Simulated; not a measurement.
Start from MgTe in the wurtzite structure (space group P6_3mc, No. 186; a = 4.6085 Å, c = 7.5007 Å). Axes: x lies along a and z along c of the hexagonal cell.

(Cell as relaxed with PBE.)

Levels (PAW): PBE (420 eV, scalar-relativistic without spin-orbit coupling); PBEsol (420 eV, spin-orbit coupling left out).

Each level relaxes its own structure.

```csv
base,PBE,PBEsol
volume per atom,34.49 Å³,33.39 Å³
lattice parameter a,8.709 bohr,8.619 bohr
```

Perturbation: tensile biaxial strain of 2.15 % in the plane normal to [001], as in epitaxy on a mismatched substrate; the out-of-plane cell vector and the atoms relax.

| quantity | PBE | PBEsol |
|---|---|---|
| volume per atom | 35.34 Å³ | 34.12 Å³ |
| mean in-plane stress (compression positive) | -1.2 GPa | -1.2 GPa |

PBE's volume per atom lies 1.22 Å³ above PBEsol's (3.6 %); the two agree on the in-plane stress. Neither level is exact; PBEsol is the comparison here, not a measurement.

No phonon test of stability was made.
